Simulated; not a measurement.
monolayer 1H WTe2 under biaxial strain, in the program (plane waves at 420 eV, PAW): atoms relaxed with PBE at each strain, HSE06 single points on those structures. Levels are read on the runs' k-meshes and count down from the vacuum level; no spin-orbit coupling.

```
CELL_PARAMETERS angstrom
      3.55856     0.00000     0.00000
     -1.77928     3.08180     0.00000
      0.00000     0.00000    23.00000
ATOMIC_POSITIONS crystal
  W  0.33333 0.66667 0.50000
  Te 0.66667 0.33333 0.57885
  Te 0.66667 0.33333 0.42115
```

```tsv
strain (%)	energy cost, PBE (eV a cell)	thickness (Å)	valence edge, PBE (eV)	conduction edge, PBE (eV)	valence edge, HSE06 (eV)	conduction edge, HSE06 (eV)
-4	0.123	3.74	4.55	3.36	4.86	(withheld)
-2	0.029	3.68	4.60	(withheld)	(withheld)	3.21
+0	0.000	3.63	4.68	3.62	4.98	3.51
+2	0.028	3.57	4.77	3.90	(withheld)	3.82
+4	0.106	3.52	4.87	4.15	5.16	4.10
+6	(withheld)	3.47	4.90	4.35	5.25	(withheld)
```

**Question.** Complete the blanks.

**Answer.** 
- -4, conduction edge, HSE06 (eV): 3.24
- -2, conduction edge, PBE (eV): 3.34
- -2, valence edge, HSE06 (eV): 4.91
- +2, valence edge, HSE06 (eV): 5.06
- +6, energy cost, PBE (eV a cell): 0.231
- +6, conduction edge, HSE06 (eV): 4.33

The program is a quantum-chemistry and plane-wave code.
